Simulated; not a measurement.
Pressure series in NiS2

The reference is NiS2 (space group Pnnm, No. 58; a = 4.5226 Å, b = 5.4882 Å, c = 3.4805 Å; non-magnetic; a cell from a computed database, its experimental status unchecked).

Cell and atoms are relaxed at each pressure.

Method: plane-wave PAW DFT at the PBEsol level (unnamed code 420 eV), no spin-orbit coupling.

| P (GPa) | V (Å³/atom) |
|---|---|
| -2.00 | 14.639 |
| -1.01 | 14.516 |
| 0.30 | 14.364 |
| 0.70 | 14.319 |
| 1.50 | 14.232 |
| 3.01 | 14.076 |
| 5.00 | 13.882 |
| 7.51 | 13.659 |
| 10.01 | 13.454 |

Q: Fit a third-order Birch–Murnaghan equation of state.

A: Least squares on P(V) = (3B₀/2)[(V₀/V)^(7/3) − (V₀/V)^(5/3)]·[1 + (3/4)(B₀′ − 4)((V₀/V)^(2/3) − 1)] gives V₀ = 14.40 Å³/atom, B₀ = 126 GPa and B₀′ = 4.7.

Load acts through the strain it causes; cell and atoms are relaxed under it. Stability against distortions was not tested. Competing high-pressure phases were not computed. Starting moments died away, wholly or in part, for the base; another magnetic solution may exist. All final runs are without spin polarisation. NiS2 has a high density of states at the Fermi level and may be magnetic at this level.
